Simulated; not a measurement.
# A computed series for HfO2: thickness series

Base system: HfO₂ in the fluorite structure (space group Fm-3m, No. 225; a = 5.0981 Å). Axes: x, y, z lie along the cube axes.

Free-standing slabs (3 atom(s) a layer) normal to [111] with 15 Å of vacuum; in-plane cell held at bulk.

Method: PBE, scalar-relativistic without spin-orbit coupling, earlier PAW set.

Computed cases, in order: 1 layer; 2 layers; 3 layers; 4 layers; 5 layers; 6 layers.

### Question
Between which two neighbouring cases does the gap turn between direct and indirect?

### Answer
Between 2 layers (4.38 eV, indirect, k = (0, 0.364, 0) in the run's primitive reciprocal basis → Γ) and 3 layers (4.12 eV, direct at M). The whole series: 1 layer: 3.55 eV, indirect, K–Γ (40 % along) → K; 2 layers: 4.38 eV, indirect, k = (0, 0.364, 0) in the run's primitive reciprocal basis → Γ; 3 layers: 4.12 eV, direct at M; 4 layers: 4.02 eV, direct at M; 5 layers: 3.94 eV, direct at M; 6 layers: 3.89 eV, direct at M.

With Hf present, leaving out spin-orbit coupling can change the band edges. Whether these cells are dynamically stable was not tested. This is not the structure that HfO2 has at room temperature and ambient pressure. k-point labels follow each cell's own Brillouin zone.
